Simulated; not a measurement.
CsPbCl3, response to strain

Base system: CsPbCl₃ in the cubic perovskite structure (space group Pm-3m, No. 221; a = 5.5209 Å). Axes: x, y, z lie along the cube axes.

Strains are applied to the cell and any free atomic positions relax; under biaxial strain the out-of-plane vector relaxes too.

Computed with LDA, no SOC.

Notes on the quantities. pressure: mean of the normal stresses, compression positive.

```tsv
variant	pressure	electron mass	out-of-plane strain
base	0.00 GPa	–	–
biaxial strain +0.50 %, plane normal [111], relaxed out of plane	-0.07 GPa	0.15 mₑ out of plane, 0.30 mₑ in plane (at R)	-0.76 %
biaxial strain +1.00 %, plane normal [111], relaxed out of plane	-0.14 GPa	0.15 mₑ out of plane, 0.30 mₑ in plane (at R)	-1.51 %
biaxial strain +1.50 %, plane normal [111], relaxed out of plane	-0.21 GPa	0.16 mₑ out of plane, 0.30 mₑ in plane (at R)	-2.26 %
biaxial strain +2.00 %, plane normal [111], relaxed out of plane	-0.29 GPa	0.16 mₑ out of plane, 0.30 mₑ in plane (at R)	-2.96 %
biaxial strain +2.50 %, plane normal [111], relaxed out of plane	-0.37 GPa	0.16 mₑ out of plane, 0.30 mₑ in plane (at R)	-3.67 %
```

With Pb present, leaving out spin-orbit coupling can change the band edges. The levels and masses belong to the bands next to the band gap. Masses are band curvatures over ±0.01 Å⁻¹ around the edge. Whether these cells are dynamically stable was not tested. Many cubic perovskites are stable only at high temperature; tilts and polar distortions were not tested. This is not the structure that CsPbCl3 has at room temperature and ambient pressure.
